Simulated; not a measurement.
**CsPbBr3, response to strain**

Take CsPbBr₃ in the cubic perovskite structure (space group Pm-3m, No. 221; a = 6.0028 Å) as the base. Axes: x, y, z lie along the cube axes.

Strains are applied to the cell and any free atomic positions relax; under biaxial strain the out-of-plane vector relaxes too.

All numbers come from PBE (plane waves to 420 eV, PAW, no SOC).

```csv
"biaxial strain, plane normal [001], relaxed out of plane (%)",band gap (eV)
-3,1.40
-2.4,1.48
-1.8,1.57
-1.2,?
-0.6,1.71
0,1.78
```

**Question.** Fit E_g = E₀ + Dε (ε in %) to the rows shown and predict the withheld row.

**Answer.** Least squares on the printed values gives E₀ = 1.79 eV, D = 126 meV per % of strain (largest residual 0.01 eV); this predicts 1.63 eV, and the run gives 1.64 eV, in agreement.

With Pb present, leaving out spin-orbit coupling can change the band edges. Stability against distortions was not tested. Many cubic perovskites are stable only at high temperature; tilts and polar distortions were not tested. This is not the structure that CsPbBr3 has at room temperature and ambient pressure.

The program is an electronic-structure code.
